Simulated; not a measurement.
System: antifluorite Rb2S. Method: rVV10 (PAW).

Settings: plane-wave cutoff 520 eV, 8×8×8 k mesh, Fermi–Dirac smearing 0.01 eV, scalar-relativistic PAW data made under PBE.

Properties against volume:

```
V (Å³/atom)  P (GPa)  direct gap at Γ (eV)  smallest gap on the k mesh (eV)
-----------  -------  --------------------  -------------------------------
36.267          1.31                 2.220                            1.730
37.039          0.82                 2.151                            1.692
37.810          0.39                 2.084                            1.654
38.582          0.00                 2.021                            1.618
39.353         -0.35                 1.960                            1.582
40.125         -0.66                 1.902                            1.548
40.897         -0.94                 1.846                            1.514
```

The fundamental gap (1.62 eV at the equilibrium volume, with added k points) lies elsewhere than Γ–Γ.

Spin–orbit coupling is not included.
